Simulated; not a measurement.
End structure of the (110) surface of rutile TiO2 in its 1x1 cell (cut with top plane O, bottom plane O), outermost plane spacing 1.28 Å in the ideal cut:

```xyz
30
Lattice="2.9638 0.0000 0.0000 0.0000 6.5669 0.0000 0.0000 0.0000 32.0000" Properties=species:S:1:pos:R:3 pbc="T T T"
O      0.0000     0.0000     8.1486
O      1.4819     4.5102     9.2547
O      1.4819     2.0567     9.2547
Ti     0.0000     3.2834     9.5880
Ti     1.4819     0.0000     9.2200
O      0.0000     0.0000    10.7165
O      0.0000     3.2834    11.4067
O      1.4819     1.3128    12.6970
O      1.4819     5.2541    12.6970
Ti     0.0000     0.0000    12.5861
Ti     1.4819     3.2834    12.7846
O      0.0000     3.2834    13.9781
O      0.0000     0.0000    14.7174
O      1.4819     4.5374    16.0000
O      1.4819     2.0294    16.0000
Ti     0.0000     3.2834    16.0000
Ti     1.4819     0.0000    16.0000
O      0.0000     0.0000    17.2826
O      0.0000     3.2834    18.0219
O      1.4819     1.3128    19.3030
O      1.4819     5.2541    19.3030
Ti     0.0000     0.0000    19.4139
Ti     1.4819     3.2834    19.2154
O      0.0000     3.2834    20.5933
O      0.0000     0.0000    21.2835
O      1.4819     4.5102    22.7453
O      1.4819     2.0567    22.7453
Ti     0.0000     3.2834    22.4120
Ti     1.4819     0.0000    22.7800
O      0.0000     0.0000    23.8514
```

Set-up: 30 atoms, O20Ti10, 15.7 Å thick at the start; mesh 9x4x1; 0.025 eV smearing; dipole correction on; all atoms relaxed; symmetry of the start imposed; no spin, no spin-orbit, no U.

**Question.** Predict the surface energy (mean of both faces) from PBE.

**Answer.** 0.52 J/m²

**Question.** Predict the electron affinity (the ionisation potential less the bulk band gap) from PBE.

**Answer.** 5.26 eV

**Question.** What is the computed ionisation potential (bulk valence edge below the top vacuum level) (PBE)?

**Answer.** 7.12 eV
